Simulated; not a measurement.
A run: Ag with a change (x(Cu) = 0.75, 4 atoms, Cmmm); PBE/PAW, no spin-orbit coupling.

Input:

Input:
```yaml
crystal:
  lattice:
    - [2.6753791221, -3.7244391823, 0]
    - [2.6753791221, 3.7244391823, 0]
    - [0, 0, 2.7182684948]
  atoms:
    - { symbol: Cu, position: [0, 0.5, 0] }
    - { symbol: Ag, position: [0.5, 0.5, 0.5] }
    - { symbol: Cu, position: [0, 0, 0.5] }
    - { symbol: Cu, position: [0.5, 0, 0] }
basis: { ecutwfc: 420, ecutrho_ratio: 4, xc_grid: 2, fft_grid_basis: typed }
kpoints: { mp_grid: { grid: [11, 11, 17] } }
hamiltonian:
  xc: pbe
  dispersion: none
  pseudopotentials: { kind: paw }
scf: { occupations: { method: fermi_dirac, width: 0.05 }, convergence: { dr2_threshold: 0.0000000004 } }
output: { forces: true, stress: true }
checkpoint: { write: state.ck, write_every: 1000 }
```

Output (explanatory and most iteration lines left out):

```
Pseudopotential: Cu, paw, valence charge 19
Pseudopotential: Ag, paw, valence charge 19
Crystal: 4 atoms, lattice volume = 54.171 Å³
Basis set: ecut = 420 eV, 1061 PW (Γ), exchange–correlation on 64×64×40 points (8 copies of the dense FFT grid, shifted against one another)
Bands: 43, of which v1, the nominal top of the filled ones, is band 38 counted from 1 (37 counted from 0)
Symmetry: 8 space group operations
Space group: Cmmm (ITA 65), of the structure as read, at distance tolerance 3.8e-5 Å
k-points: 324 of 2057
Functional: x = pbe(κ = 0.804, μ = 0.2195149727645171), c = pbe(β = 0.06672455060314922)
SCF iter   1: F=—  HF=-27465.685835 eV  |F-HF|=—  |Δ(HF+E_count)|=         —  Δρ=1.45e-3  dr2=7.11e-4  ethr=1.77e-3  ⟨swp⟩=5.7  Hψ=42739  notcnv=0
SCF iter   2: F=—  HF=-27465.686045 eV  |F-HF|=—  |Δ(HF+E_count)|=   2.09e-4  Δρ=5.65e-4  dr2=1.38e-4  ethr=9.36e-7  ⟨swp⟩=2.3  Hψ=29581  notcnv=0
SCF 1 converged in 9 iterations: F = -27465.686134 eV  dr2 = 2.53e-10
SCF converged after 9 iterations
Free energy (F): -27465.686134 eV
Internal energy: -27465.675400 eV  (E = F + TS)
E sigma→0 (E₀):  -27465.680767 eV
Entropy (-TS):   -0.010734 eV (-2.683 meV/atom)
Fermi energy:    16.342125 eV
--- Forces (eV/Å), atoms counted from 1 ---
  atom   1  Cu    -0.00000000     0.00000000    -0.00000000
  atom   2  Ag    -0.00000000     0.00000000    -0.00000000
  atom   3  Cu     0.00000000     0.00000000     0.00000000
  atom   4  Cu     0.00000000    -0.00000000    -0.00000000
--- Stress (GPa, compression-positive) ---
        0.001198      -0.000000      -0.000000
       -0.000000      -0.003645       0.000000
       -0.000000       0.000000       0.002977
  P = ⅓ Tr σ = 0.0002 GPa (0.002 kbar)
```

Each cell is one ordered arrangement of few atoms, which overstates ordering effects compared with a random alloy. Whether these cells are dynamically stable was not tested. The final runs are not spin-polarised. The cell was made from Ag by this change: x(Cu) = 0.75, 4 atoms, Cmmm.
